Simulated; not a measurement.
Consider AlN in the zinc blende structure (space group F-43m, No. 216; a = 4.403 Å). Axes: x, y, z lie along the cube axes.

Calculations: PBE/PAW, scalar-relativistic without spin-orbit coupling.

One thing is altered: uniaxial strain ε_zz = −1.50 %, all other strain components held at zero; the atoms relax in the strained cell.

**Question.** Predict the stress tensor and what it implies for the stiffness.

**Answer.** Stress of the strained cell less that of the base (GPa, compression positive):
```
   2.35    0.00    0.00
   0.00    2.35    0.00
   0.00    0.00    4.24
```

Then −Δσ_ii/ε with ε = -0.0150 gives secant stiffness values (nonlinear terms included at this strain): C33 ≈ 283 GPa, C13 ≈ 157 GPa and C23 ≈ 157 GPa.

No phonon test of stability was made. This is not the structure that AlN has at room temperature and ambient pressure.
